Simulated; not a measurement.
The reference is Lu in the hcp (Mg type) structure (space group P6_3/mmc, No. 194; a = 3.445 Å, c = 5.349 Å).

Modification: cell and atoms relaxed at a pressure of 1.5 GPa.

Levels (PAW): PBEsol (420 eV, no SOC); PBEsol+SOC (420 eV, with spin-orbit coupling).

The geometry is relaxed with PBEsol.

| Item | Value |
|---|---|
| PBEsol pressure | 1.5 GPa |

### Question
Predict the pressure from PBEsol+SOC.

### Answer
The pressure shrinks by 0.4 GPa (1.5 GPa → 1.1 GPa).

Single points use the geometry relaxed with PBEsol. Differences between runs with and without spin-orbit coupling are approximate. Load acts through the strain it causes; cell and atoms are relaxed under it. Stability against distortions was not tested.
